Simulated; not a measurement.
Start from SrO in the rock salt structure (space group Fm-3m, No. 225; a = 5.122 Å).

Method: PBEsol, no spin-orbit coupling.

Perturbation: every lattice vector is shortened by 3.00 %, atoms relaxed at fixed cell.

Task: What happens to the energy relative to the base?

Result: The energy grows by 44 meV/atom.

Task: Estimate the effect on the hole mass.

Result: The valence band maximum moves from Γ to X, so the masses belong to different states. For the X point on the [010] axis, the two degenerate bands have hole masses of 0.28 and 1.4 mₑ along [100], perpendicular to the Γ–X line. In the base, the three degenerate bands at Γ have 0.31, 4.1 and 4.1 mₑ along [100].

The levels and masses belong to the bands next to the band gap. The base cell is relaxed; only the shortened cell carries an imposed strain. Effective masses come from finite differences of ±0.01 Å⁻¹. Whether these cells are dynamically stable was not tested.
